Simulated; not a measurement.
Defect: interstitial Li in beta Ga2O3 with all lengths changed by -1 %, charge state +1. The step: a direct jump of one Li atom; the atom moves 1.63 Å along (0.03, -0.50, -0.06) of the unit cell; the moving atom starts with neighbours O at 1.74, 2 O at 1.84 Å and ends with O at 1.74, 2 O at 1.84 Å. DFT values are from the program (plane-wave PAW, 420 eV unless said) in a cell of 120 host sites, spin-restricted, static, with no finite-size correction. The charge state is imposed; whether it is stable for some Fermi level was not computed. Sites that were not tried may lie lower. For the PBE band: the saddle point's order was not checked.

```tsv
Level	Forward barrier (eV)	Cost of the band or of the saddle's single point
CHGNet universal potential (has no charge state), its own band	0.28	-
PBE, the Γ point alone, band relaxed	0.34	about 25 core-minutes (a rough figure)
PBE, a 2×2×2 k-point mesh shifted by half a step, same geometries	0.34	very roughly 16 core-minutes
```

The program is a quantum-chemistry and plane-wave code.
